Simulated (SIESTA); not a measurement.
# Several settings varied on Ta (Im-3m, 1 atom in the cell)

```xyz
1
Lattice="-1.6583 1.6583 1.6583 1.6583 -1.6583 1.6583 1.6583 1.6583 -1.6583" Properties=species:S:1:pos:R:3 pbc="T T T"
Ta     0.0000     0.0000     0.0000
```

Base method: SIESTA 5.4.2 with GGA PBE, numerical atomic orbitals DZP, PseudoDojo PBE standard norm-conserving potentials (rewritten from UPF to PSML).

Base settings: XC.functional = GGA; XC.authors = PBE; potentials = PseudoDojo PBE standard; PAO.BasisSize = DZP; PAO.EnergyShift = 0.01 Ry; MeshCutoff = 350 Ry; kgrid.MonkhorstPack = 5 5 5; OccupationFunction = MP; OccupationMPOrder = 0; ElectronicTemperature = 0.1 eV.

**The cutoff for other potential files**

Level: DFT, GGA PBE, numerical atomic orbitals DZP, PseudoDojo PBE stringent norm-conserving potentials (rewritten from UPF to PSML).

In this ladder: pseudopotentials = PseudoDojo PBE stringent.

The second cell is the first with its lattice scaled by 0.98. SIESTA rounds the real-space grid up to an allowed number of points for each cell separately. The cutoffs used in the table are the first cell's. At 525 Ry the compressed cell gets fewer points than the first, so that row's energy difference compares unlike grids.

The k-mesh stays at the base's, so the ladder's end is converged at best in this setting alone.

Only quantities that move along the ladder and can be compared are tabulated.

| MeshCutoff | free energy less the last step's (meV/atom) | energy of the compressed cell less the first (meV/atom) | pressure (GPa) |
|---|---|---|---|
| 158 Ry (163 Ry used) | -518.08 | 77.94 | 4.23 |
| 193 Ry (201 Ry used) | -295.34 | 62.25 | 3.25 |
| 245 Ry (289 Ry used) | -108.14 | 44.86 | 0.29 |
| 420 Ry (452 Ry used) | -26.03 | 35.84 | -1.47 |
| 525 Ry (651 Ry used) | -5.19 | 23.84 | -1.47 |
| 700 Ry (804 Ry used) | 0.00 | 33.47 | -2.01 |

Coarsest MeshCutoff that holds the free energy within 2 meV/atom: not settled: the last two steps still differ by 5.2 meV/atom, over half the tolerance, so the ladder does not show it.

Coarsest MeshCutoff that holds the pressure within 1 GPa: not settled: the last two steps still differ by 0.54 GPa, over half the tolerance, so the ladder does not show it.

Coarsest MeshCutoff that holds the energy of the compressed cell less the first within 2 meV/atom: not settled: the last two steps differ by 9.6 meV/atom, but the 525 Ry row compares unlike grids, so the ladder does not show it.

**The setting basis size**

Level: DFT, GGA PBE, numerical atomic orbitals TZDP, PseudoDojo PBE standard norm-conserving potentials (rewritten from UPF to PSML).

Moved along: PAO.BasisSize.

The second cell is the first with its lattice scaled by 0.98.

The mesh stays at the base's, so the ladder's end is converged at best in this setting alone.

The sets are ordered by size and need not be nested.

Only quantities that move along the ladder and can be compared are tabulated.

| basis (functions) | energy of the compressed cell less the first (meV/atom) | pressure (GPa) |
|---|---|---|
| SZ (10) | -159.41 | -29.74 |
| SZP (13) | 41.88 | -1.01 |
| DZ (16) | -7.48 | -7.35 |
| DZP (19) | 46.09 | 0.99 |
| TZP (25) | 40.25 | 0.01 |
| TZDP (28) | 44.96 | 0.68 |

Coarsest basis (functions) that holds the energy of the compressed cell less the first within 2 meV/atom: not settled: the last two steps still differ by 4.7 meV/atom, over half the tolerance, so the ladder does not show it.

Coarsest basis (functions) that holds the pressure within 1 GPa: not settled: the last two steps still differ by 0.66 GPa, over half the tolerance, so the ladder does not show it.

On the base run: the starting cell has typed, rounded lattice constants, without a prior relaxation at this level. Its lattice was rescaled by up to half a per cent. Spin polarisation is off. Values carry the incompleteness of an atom-centred basis. Without a gap this mesh is coarse (it stands for a supercell whose shortest vector is 14 Å).

Left out of this page: 2 runs of the series outside the window shown, repeating another row's setting, or not comparable.
